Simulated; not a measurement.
# A computed series for K2SnHgSe4: element substitutions

Take K2SnHgSe4 (space group I-42m, No. 121) as the base.

```xyz
8
Lattice="-4.0012 4.0012 3.4809 4.0012 -4.0012 3.4809 4.0012 4.0012 -3.4809" Properties=species:S:1:pos:R:3 pbc="T T T"
K      0.0000     4.0012     0.0000
K      4.0012     0.0000     0.0000
Sn     0.0000     0.0000     3.4809
Hg     0.0000     0.0000     0.0000
Se    -1.3973     1.3973     5.1059
Se     1.3973     1.3973     1.8558
Se     1.3973    -1.3973     5.1059
Se     2.6039     2.6039    -1.6250
```

Each row replaces one element on all its sites; cell and atoms are relaxed.

All numbers come from plane-wave PAW DFT at the PBEsol level (unnamed code 420 eV), scalar-relativistic without spin-orbit coupling.

```
case     c/a ratio  lattice parameter a
-------  ---------  -------------------
base         0.870              8.002 Å
Sn → Te      0.881              7.967 Å
Sn → Os      0.991              7.643 Å
Se → Te      0.850              8.538 Å
```

Stability against distortions was not tested. As relaxed here, K2HgTeSe4 and K2HgOsSe4 are hypothetical phases, not in the database extracts checked. For K2SnHgTe4 in this form, whether it has been made was not checked. All final runs are without spin polarisation. K2HgOsSe4 has a high density of states at the Fermi level and may be magnetic at this level.
